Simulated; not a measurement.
## Step by step: formation energy of Cu3N (Pm-3m) from the elements

Subject: the formation energy of Cu3N (Pm-3m) from the elements. Reaction: 3 Cu (fcc) + 1/2 N2 (gas) → Cu3N (Pm-3m). A negative value means that the right-hand side lies lower. The value is per atom of the solid.

Cu3N (Pm-3m), 4 atoms in the cell; spin state with PBE: run without spin. Conventional cell: a = 3.8270 Å, b = 3.8270 Å, c = 3.8270 Å, α = 90.00°, β = 90.00°, γ = 90.00°.

Setting: static, neutral cells (PAW) whose structures rest at the PBE level. The program runs with its PAW set soft_1. Other levels take these structures. The lattices are those relaxed with PBE, so at other levels the solids can be strained, which adds to the spread. A dispersion term (D3(BJ), or D4 for r2SCAN) was computed beside these levels and is taken off wherever the name lacks it. The d electrons get no Hubbard U.

Total energies of the cells in eV, at zero smearing width. They compare only within one column; the weights balance every element.

| cell | atoms | weight | PBE | LDA |
|---|---|---|---|---|
| Cu3N (Pm-3m) | 4 | +2 | -20258.35555 | -20039.77457 |
| Cu (fcc) | 1 | −6 | -6625.18400 | -6555.67161 |
| N2 (gas) | 2 | −1 | -768.03289 | -747.15631 |

PBE: 2 × (-20258.35555) − 6 × (-6625.18400) − (-768.03289) = 2.426 eV; dividing by 8 atoms gives 0.30 eV/atom.

LDA: 2 × (-20039.77457) − 6 × (-6555.67161) − (-747.15631) = 1.637 eV; dividing by 8 atoms gives 0.20 eV/atom.

What follows from the PBE value: A formula unit of Cu3N has 4 atoms, so it forms with 0.3032 × 4 = 1.213 eV, or 117.0 kJ/mol at 96.485 kJ/mol per eV.
